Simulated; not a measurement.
A calculation on chalcopyrite LiInTe2 returned lattice constant a 6.280 Å, lattice parameter c 12.453 Å, equilibrium volume per atom 30.70 Å³/atom, bulk modulus 29.8 GPa, cohesive energy 3.39 eV/atom.

For reference: equilibrium volume per atom 31.88 Å³/atom (measured, temperature not stated, no zero-point or thermal correction, from a published cell, pressure not stated; as tabulated in Ma and Brik (2014), arXiv:1410.7489).

Task: Which level of theory produced these numbers?
A. r²SCAN
B. PBE
C. PBEsol-D3(BJ)
D. PBE-D3(BJ)

Result: C, PBEsol-D3(BJ)

The others give: r²SCAN 6.493 Å, 12.668 Å, 33.38 Å³/atom, 25.9 GPa, 2.91 eV/atom; PBE-D3(BJ) 6.363 Å, 12.639 Å, 31.98 Å³/atom, 27.9 GPa, 3.11 eV/atom; PBE 6.528 Å, 12.793 Å, 34.08 Å³/atom, 23.4 GPa, 2.83 eV/atom.

Unless a cell is named, each level is at its own relaxed cell.

The program's density-functional and Hartree–Fock values are scalar-relativistic unless marked +SOC, with PAW data made under PBE.
